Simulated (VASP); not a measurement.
**Lattice constant a of insulating or semiconducting compounds of the antifluorite structure type: LDA against PBE**

VASP (plane waves, PAW); cells keep the symmetry of their structure type. Static lattice, each level at its own minimum.

Here x stands for PBE a and y for LDA less PBE.

```
solid  PBE a (Å)  LDA less PBE (Å)  cut-off (eV)
-----  ---------  ----------------  ------------
Be2C       4.332            -0.059           520
Li2O       4.633            -0.133           520
Li2S       5.707            -0.137           520
Li2Se      6.009            -0.154           520
Mg2Ge      6.413            -0.143           520
Mg2Sn      6.810            -0.160           520
K2S        7.471                 ?           520
```

Task: Fit y against x with a straight line, and predict the withheld value at x = 7.471.

Result: With u = x - 5.7, the rows have u = -1.3680, -1.0670, 0.0070, 0.3090, 0.7130, 1.1100. Means: u -0.049333, y -0.1310. About the means, the sum of products is -0.14426 and the sum of squares of u is 4.8313; the slope is their ratio. Least squares gives y = -0.1325 - 0.02986·u. Residuals (row less fit): 0.0327, -0.0324, -0.0043, -0.0123, 0.0108, 0.0056; standard error 0.0247 (degrees of freedom: 4). The slope is -0.0299 with a standard error of 0.011. At the withheld row, u = 1.7710, so y = -0.1325 - 0.02986 × 1.7710 = -0.1854 Å. The calculation gives -0.269 Å, 0.0836 Å below the prediction (39.8 % of the range of y in the table). The row lies outside the fitted rows, so this is an extrapolation. From the scatter of the fitted rows alone, a prediction at this place has a standard error of 0.0336 Å, so the miss is 2.5 times that.

The rows are a random draw from the solids of this series computed here; series whose standard error about the line passes 12 to 30 % of the range of y, or with no trend, aren't shown in this form.
